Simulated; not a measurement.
Base system: YN in the rock salt structure (space group Fm-3m, No. 225).

```yaml
crystal:
  lattice:
    - [0.00000, 2.45292, 2.45292]
    - [2.45292, 0.00000, 2.45292]
    - [2.45292, 2.45292, 0.00000]
  atoms:
    - { symbol: Y, position: [0.00000, 0.00000, 0.00000] }
    - { symbol: N, position: [0.50000, 0.50000, 0.50000] }
```

Cartesian axes are those of the cell as printed.

The values are results of PBE (plane waves to 420 eV, PAW, without spin-orbit coupling), not measurements.

Before the change:

| Quantity | Value |
|---|---|
| Valley order | X along ⟨100⟩ 0.21 eV |
| Valence-band top at Γ | 0.00, 0.00, 0.00 eV |
| Electron mass | 1.3 mₑ along k, 0.11 mₑ across (at X) |

Perturbation: the cell is stretched by 0.50 % along z with no lateral relaxation; the atoms relax in the strained cell.

Question: How does this affect the valley order, valence-band top at Γ, stress, electron mass and energy relative to the base?

Answer: The valley order (the lowest conduction-band minima on the path, energy above the VBM, named in the base's zone) becomes X along [100] 0.21 eV; X along [001] 0.22 eV (base: X along ⟨100⟩ 0.21 eV); the valence-band top at Γ (three highest levels, from the VBM) changes from 0.00, 0.00, 0.00 eV to 0.00, 0.00, -0.02 eV; the stress (xx, yy, zz, yz, xz, xy; compression positive) is (-0.41, -0.41, -1.52, 0.00, 0.00, 0.00) GPa; the electron mass remains 1.3 mₑ along k, 0.11 mₑ across (at X); the energy increases by 0.4 meV/atom.

The levels and masses belong to the bands next to the band gap. Effective masses come from finite differences of ±0.01 Å⁻¹. Along k means along the line from Γ to the band edge. Stability against distortions was not tested.

The program is a quantum-chemistry and plane-wave code.
